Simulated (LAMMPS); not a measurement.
Simulation of bulk Si (diamond structure) along [110] of the conventional cell, 2304 atoms, pulled at 2e+09 /s and 300 K to an engineering strain of 0.35.

All values are model results, not measurements: classical MD, pair style tersoff, file SiC_1994.tersoff (LAMMPS).

The Young's modulus (slope to 2 % strain) is 120 GPa, the largest stress within the strain range comes out as 32 GPa (near the end of the pull, with the crystal not yet counted as yielded or broken, so it is not a settled strength) and the mean stress over the last third comes out as 26 GPa. The Poisson ratio across [1-10] is -0.016 and the cost comes out as very roughly 11 core-minutes.

Potential: file SiC_1994.tersoff of the LAMMPS distribution; its header cites Tersoff, Phys Rev B, 49, 16349 (1994).

Caution: the potential's cutoff function between first and second neighbours stiffens stretched bonds, which raises strength and failure strain.

| engineering strain | engineering stress (GPa) |
|---|---|
| 0.002200 | 0.460 |
| 0.005700 | 0.850 |
| 0.009200 | 1.21 |
| 0.01270 | 1.61 |
| 0.01620 | 2.11 |
| 0.01970 | 2.63 |
| 0.02320 | 3.15 |
| 0.02670 | 3.68 |
| 0.03020 | 4.07 |
| 0.03370 | 4.36 |
| 0.03720 | 4.85 |
| 0.04070 | 5.42 |
| 0.04420 | 5.77 |
| 0.04770 | 6.20 |
| 0.05120 | 6.68 |
| 0.05470 | 7.09 |
| 0.05830 | 7.51 |
| 0.06180 | 7.92 |
| 0.06530 | 8.31 |
| 0.06880 | 8.74 |
| 0.07230 | 9.14 |
| 0.07580 | 9.54 |
| 0.07930 | 9.93 |
| 0.08280 | 10.3 |
| 0.08630 | 10.7 |
| 0.08980 | 11.1 |
| 0.09330 | 11.4 |
| 0.09680 | 11.8 |
| 0.1003 | 12.2 |
| 0.1038 | 12.5 |
| 0.1073 | 12.8 |
| 0.1108 | 13.2 |
| 0.1143 | 13.5 |
| 0.1178 | 13.8 |
| 0.1213 | 14.1 |
| 0.1248 | 14.5 |
| 0.1283 | 14.8 |
| 0.1318 | 15.1 |
| 0.1353 | 15.3 |
| 0.1388 | 15.7 |
| 0.1423 | 16.0 |
| 0.1459 | 16.2 |
| 0.1494 | 16.5 |
| 0.1529 | 16.8 |
| 0.1564 | 17.0 |
| 0.1599 | 17.3 |
| 0.1634 | 17.6 |
| 0.1669 | 17.8 |
| 0.1704 | 18.0 |
| 0.1739 | 18.3 |
| 0.1774 | 18.6 |
| 0.1809 | 18.7 |
| 0.1844 | 18.9 |
| 0.1879 | 19.2 |
| 0.1914 | 19.4 |
| 0.1949 | 19.6 |
| 0.1984 | 19.9 |
| 0.2019 | 20.1 |
| 0.2054 | 20.3 |
| 0.2089 | 20.6 |
| 0.2124 | 20.8 |
| 0.2159 | 20.9 |
| 0.2194 | 21.1 |
| 0.2229 | 21.3 |
| 0.2264 | 21.6 |
| 0.2299 | 21.7 |
| 0.2335 | 21.8 |
| 0.2370 | 22.2 |
| 0.2405 | 22.4 |
| 0.2440 | 22.7 |
| 0.2475 | 22.8 |
| 0.2510 | 23.0 |
| 0.2545 | 23.3 |
| 0.2580 | 23.5 |
| 0.2615 | 23.7 |
| 0.2650 | 23.8 |
| 0.2685 | 24.0 |
| 0.2720 | 24.4 |
| 0.2755 | 24.6 |
| 0.2790 | 24.7 |
| 0.2825 | 25.1 |
| 0.2860 | 25.4 |
| 0.2895 | 25.7 |
| 0.2930 | 25.8 |
| 0.2965 | 26.4 |
| 0.3000 | 26.5 |
| 0.3035 | 27.0 |
| 0.3070 | 27.1 |
| 0.3105 | 27.3 |
| 0.3140 | 27.9 |
| 0.3175 | 28.3 |
| 0.3211 | 28.5 |
| 0.3246 | 29.1 |
| 0.3281 | 29.2 |
| 0.3316 | 29.8 |
| 0.3351 | 30.5 |
| 0.3386 | 30.8 |
| 0.3421 | 31.2 |
| 0.3456 | 31.6 |
| 0.3491 | 30.4 |
